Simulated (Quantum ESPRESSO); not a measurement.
**A self-consistent single point of Mg₆NbCu (Amm2, 8 atoms in the cell) with Quantum ESPRESSO**

Method: PBEsol, SSSP 1.1.2 efficiency (PBE) pseudopotentials (plane waves; Quantum ESPRESSO 7.5).

Input as run:

```fortran
&control
   calculation = 'scf',
   outdir = './tmp',
   pseudo_dir = './',
   verbosity = 'high',
   tprnfor = .true.,
   tstress = .true.,
/
&system
   ibrav = 0,
   celldm(1) = 9.101752496,
   nat = 8,
   ntyp = 3,
   ecutwfc = 50,
   ecutrho = 400,
   occupations = 'smearing',
   smearing = 'mp',
   degauss = 0.0036749,
   input_dft = 'pbesol',
/
&electrons
   conv_thr = 1.0e-11,
/
ATOMIC_SPECIES
Mg    24.3050  Mg.pbe-n-kjpaw_psl.0.3.0.UPF
Nb    92.9064  Nb.pbe-spn-kjpaw_psl.0.3.0.UPF
Cu    63.5460  Cu_pbe_v1.2.uspp.F.UPF
CELL_PARAMETERS alat
   1.000000000     0.000000000     0.000000000
   0.000000000     0.620165516     1.136605044
   0.000000000    -0.620165516     1.136605044
ATOMIC_POSITIONS crystal
Mg    0.500000000    0.675400000    0.174800000
Mg    0.500000000    0.174800000    0.675400000
Mg    0.000000000    0.829660000    0.336880000
Mg    0.000000000    0.336880000    0.829660000
Mg    0.000000000    0.315090000    0.315090000
Mg    0.000000000    0.827150000    0.827150000
Nb    0.500000000    0.676800000    0.676800000
Cu    0.500000000    0.164220000    0.164220000
K_POINTS automatic
4 4 4  0 0 0
```

The program printed (abridged):

```
     file Mg.pbe-n-kjpaw_psl.0.3.0.UPF: wavefunction(s)  3S renormalized
     file Nb.pbe-spn-kjpaw_psl.0.3.0.UPF: wavefunction(s)  4S 4P renormalized

     Message from routine setup:
     using ibrav=0 with symmetry is DISCOURAGED, use correct ibrav instead
     G-vector sticks info
     --------------------
     sticks:   dense  smooth     PW     G-vecs:    dense   smooth      PW
     Sum        3411    1709    499               143647    50795    7919

     bravais-lattice index     =            0
     lattice parameter (alat)  =       9.1018  a.u.
     unit-cell volume          =    1062.9730 (a.u.)^3
     number of atoms/cell      =            8
     number of atomic types    =            3
     number of electrons       =        44.00
     number of Kohn-Sham states=           26
     kinetic-energy cutoff     =      50.0000  Ry
     charge density cutoff     =     400.0000  Ry
     scf convergence threshold =      1.0E-11
     mixing beta               =       0.7000
     number of iterations used =            8  plain     mixing
     Exchange-correlation= PBESOL
                           (   1   4  10   8   0   0   0)

     crystal axes: (cart. coord. in units of alat)
               a(1) = (   1.000000   0.000000   0.000000 )
               a(2) = (   0.000000   0.620166   1.136605 )
               a(3) = (   0.000000  -0.620166   1.136605 )

     reciprocal axes: (cart. coord. in units 2 pi/alat)
               b(1) = (  1.000000  0.000000 -0.000000 )
               b(2) = ( -0.000000  0.806236  0.439907 )
               b(3) = (  0.000000 -0.806236  0.439907 )

     ./Mg.pbe-n-kjpaw_psl.0.3.0.UPF
     Pseudo is Projector augmented-wave + core cor, Zval =  2.0
     Shape of augmentation charge: PSQ
     Using radial grid of 1129 points,  4 beta functions with:
     Q(r) pseudized with 0 coefficients

     ./Nb.pbe-spn-kjpaw_psl.0.3.0.UPF
   [... lines left out ...]
         1        Mg     tau(   1) = (  0.5000000  0.6754000  0.1748000  )
         2        Mg     tau(   2) = (  0.5000000  0.1748000  0.6754000  )
         3        Mg     tau(   3) = (  0.0000000  0.8296600  0.3368800  )
         4        Mg     tau(   4) = (  0.0000000  0.3368800  0.8296600  )
         5        Mg     tau(   5) = (  0.0000000  0.3150900  0.3150900  )
         6        Mg     tau(   6) = (  0.0000000  0.8271500  0.8271500  )
         7        Nb     tau(   7) = (  0.5000000  0.6768000  0.6768000  )
         8        Cu     tau(   8) = (  0.5000000  0.1642200  0.1642200  )

     number of k points=    21  Methfessel-Paxton smearing, width (Ry)=  0.0037
                       cart. coord. in units 2pi/alat
        k(    1) = (   0.0000000   0.0000000   0.0000000), wk =   0.0312500
        k(    2) = (   0.0000000  -0.2015591   0.1099766), wk =   0.1250000
        k(    3) = (   0.0000000   0.4031182  -0.2199533), wk =   0.0625000
   [... 18 lines left out ...]

     Dense  grid:   143647 G-vectors     FFT dimensions: (  60,  75,  75)

     Smooth grid:    50795 G-vectors     FFT dimensions: (  45,  54,  54)

     Initial potential from superposition of free atoms

     starting charge      42.9923, renormalised to      44.0000
     Self-consistent Calculation

     iteration #  1     ecut=    50.00 Ry     beta= 0.70
     Davidson diagonalization with overlap

---- Real-time Memory Report at c_bands before calling an iterative solver
           507 MiB given to the printing process from OS
           144 MiB allocation reported by mallinfo(arena+hblkhd)
------------------
     ethr =  1.00E-02,  avg # of iterations =  2.1

     total energy              =    -928.28480771 Ry
     estimated scf accuracy    <       2.44687171 Ry

     iteration #  2     ecut=    50.00 Ry     beta= 0.70
     Davidson diagonalization with overlap

---- Real-time Memory Report at c_bands before calling an iterative solver
           593 MiB given to the printing process from OS
           197 MiB allocation reported by mallinfo(arena+hblkhd)
------------------
     ethr =  5.56E-03,  avg # of iterations =  5.3

     total energy              =    -923.18259076 Ry
     estimated scf accuracy    <     102.86334193 Ry

     iteration #  3     ecut=    50.00 Ry     beta= 0.70
   [... lines left out ...]
------------------
     ethr =  5.56E-03,  avg # of iterations =  7.5

     total energy              =    -929.02640939 Ry
     estimated scf accuracy    <       7.64964407 Ry

   [... 13 blocks of this kind left out ...]

     iteration # 17     ecut=    50.00 Ry     beta= 0.70
     Davidson diagonalization with overlap

---- Real-time Memory Report at c_bands before calling an iterative solver
           610 MiB given to the printing process from OS
           210 MiB allocation reported by mallinfo(arena+hblkhd)
------------------
     ethr =  1.24E-13,  avg # of iterations = 11.8

     total energy              =    -929.87729351 Ry
     estimated scf accuracy    <          4.2E-11 Ry

     iteration # 18     ecut=    50.00 Ry     beta= 0.70
     Davidson diagonalization with overlap

---- Real-time Memory Report at c_bands before calling an iterative solver
           611 MiB given to the printing process from OS
           210 MiB allocation reported by mallinfo(arena+hblkhd)
------------------
     ethr =  1.00E-13,  avg # of iterations =  1.5
     End of self-consistent calculation

          k = 0.0000 0.0000 0.0000 (  6355 PWs)   bands (ev):

  -106.1071 -63.5545 -63.4764 -63.4658 -48.4879 -24.6708 -24.5714 -24.4628
    -0.8734   2.9451   3.1817   3.3662   3.5342   3.5706   3.6254   4.1311
     4.3012   4.6172   4.6458   4.9098   5.2864   5.9341   6.0100   6.3856
     7.5285   7.9493

     occupation numbers
     1.0000   1.0000   1.0000   1.0000   1.0000   1.0000   1.0000   1.0000
     1.0000   1.0000   1.0000   1.0000   1.0000   1.0000   1.0000   1.0000
     1.0000   1.0000   1.0000   1.0000   1.0000   1.0000   1.0000  -0.0209
    -0.0000  -0.0000

          k = 0.0000-0.2016 0.1100 (  6347 PWs)   bands (ev):

  -106.1071 -63.5546 -63.4764 -63.4658 -48.4879 -24.6709 -24.5718 -24.4629
    -0.5192   2.0863   2.8456   3.0629   3.4956   3.5744   3.6204   3.7124
     4.0500   4.9095   5.2179   5.2459   5.8851   6.2938   6.5415   6.5898
     7.6729   8.0680

     occupation numbers
     1.0000   1.0000   1.0000   1.0000   1.0000   1.0000   1.0000   1.0000
     1.0000   1.0000   1.0000   1.0000   1.0000   1.0000   1.0000   1.0000
     1.0000   1.0000   1.0000   1.0000   1.0000   0.6570  -0.0000  -0.0000
    -0.0000  -0.0000

   [... 19 blocks of this kind left out ...]

     the Fermi energy is     6.3033 ev

!    total energy              =    -929.87729351 Ry
     estimated scf accuracy    <          5.4E-12 Ry
     smearing contrib. (-TS)   =      -0.00009786 Ry
     internal energy E=F+TS    =    -929.87719566 Ry

     The total energy is F=E-TS. E is the sum of the following terms:
     one-electron contribution =    -543.07917152 Ry
     hartree contribution      =     284.28738840 Ry
     xc contribution           =     -76.49330342 Ry
     ewald contribution        =    -207.28790698 Ry
     one-center paw contrib.   =    -387.30420215 Ry
      -> PAW hartree energy AE =      74.02833943 Ry
      -> PAW hartree energy PS =     -73.64318156 Ry
      -> PAW xc energy AE      =    -422.79908522 Ry
      -> PAW xc energy PS      =      35.10972521 Ry
      -> total E_H with PAW    =     284.67254627 Ry
      -> total E_XC with PAW   =    -464.18266343 Ry

     convergence has been achieved in  18 iterations

     Forces acting on atoms (cartesian axes, Ry/au):

     atom    1 type  1   force =     0.00000000    0.00071288    0.00047662
     atom    2 type  1   force =     0.00000000   -0.00071288    0.00047662
     atom    3 type  1   force =     0.00000000   -0.00185157    0.00166068
     atom    4 type  1   force =     0.00000000    0.00185157    0.00166068
     atom    5 type  1   force =     0.00000000    0.00000000   -0.00443570
     atom    6 type  1   force =     0.00000000    0.00000000   -0.00087574
     atom    7 type  2   force =     0.00000000    0.00000000    0.00187003
     atom    8 type  3   force =     0.00000000    0.00000000   -0.00083319

     Total force =     0.006203     Total SCF correction =     0.000002

          total   stress  (Ry/bohr**3)                   (kbar)     P=      -16.68
  -0.00013572   0.00000000   0.00000000          -19.96        0.00        0.00
   0.00000000  -0.00014238   0.00000000            0.00      -20.94        0.00
   0.00000000   0.00000000  -0.00006206            0.00        0.00       -9.13

   JOB DONE.
```

The run converged in 18 iterations.

The starting cell comes from a database of computed structures (which also holds hypothetical and non-ambient phases and stackings), without a prior relaxation at this level. Spin polarisation is off.

Cost on one core of a shared machine: roughly 4 min.
